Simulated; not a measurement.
## CaBr₂ (Pnnm, No. 58)

All values below come from PBE (PAW).

Settings: plane-wave cutoff 500 eV, scalar-relativistic PAW data made under PBE.

Cell (relaxed at this level):

```xyz
6
Lattice="6.7090 0.0000 0.0000 0.0000 6.9670 0.0000 0.0000 0.0000 4.3849" Properties=species:S:1:pos:R:3 pbc="T T T"
Ca     0.0000     0.0000     0.0000
Ca     3.3545     3.4835     2.1925
Br     1.8466     2.2940     0.0000
Br     4.8623     4.6730     0.0000
Br     5.2011     1.1895     2.1925
Br     1.5079     5.7776     2.1925
```

* **volume per atom**: 34.16 Å³/atom

The computed numbers hold no vibrational or temperature effects.
